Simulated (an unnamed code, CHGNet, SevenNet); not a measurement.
## LiNbO3 (R-3c, No. 167; start mp-552588; high-temperature phase): properties by level of theory

```
level (code)              equilibrium lattice constant a (Å)  c axis length (Å)
------------------------  ----------------------------------  -----------------
CHGNet 0.3.0 (CHGNet)                                  5.260             13.981
CHGNet-r²SCAN (CHGNet)                                 5.193             13.818
SevenNet-0 (SevenNet)                                  5.273             13.900
SevenNet-l3i5 (SevenNet)                               5.270             13.902
LDA (unnamed code)                                           5.124             13.557
```

Caveats: the relaxation could not lower the start's symmetry, so the cell can be a saddle point above a distorted one (CHGNet 0.3.0, CHGNet-r²SCAN, SevenNet-0, SevenNet-l3i5, LDA). The unnamed code's density-functional and Hartree–Fock values are scalar-relativistic unless marked +SOC, with PAW data made under PBE.

Static lattice: no zero-point or thermal effects.

A start named mp-… is a Materials Project structure, which can be a computed phase never made.

The unnamed code is a quantum-chemistry and plane-wave program.
